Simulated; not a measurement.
Base system: InAs in the zinc blende structure (space group F-43m, No. 216).

```xyz
2
Lattice="0.0000 3.0932 3.0932 3.0932 0.0000 3.0932 3.0932 3.0932 0.0000" Properties=species:S:1:pos:R:3 pbc="T T T"
In     0.0000     0.0000     0.0000
As     1.5466     1.5466     1.5466
```

Cartesian axes are those of the cell as printed.

Level of theory: PBE, PAW, 420 eV (no spin-orbit coupling).

Before the change:

* **Band gap**: zero
* **Pressure**: 0.0 GPa

Now apply this change: uniaxial strain ε_zz = +1.00 %, all other strain components held at zero, atoms relaxed at fixed cell.

**Question.** Estimate the effect on the band gap.

**Answer.** The band gap remains zero.

**Question.** What happens to the pressure?

**Answer.** The pressure (mean of the normal stresses, compression positive) goes from zero to -0.5 GPa.

A case with no gap was solved on a k-mesh chosen for an insulator, which is coarse for it. No phonon test of stability was made. All final runs are without spin polarisation. A zero or small gap of InAs can be the functional's error rather than a property of the material.
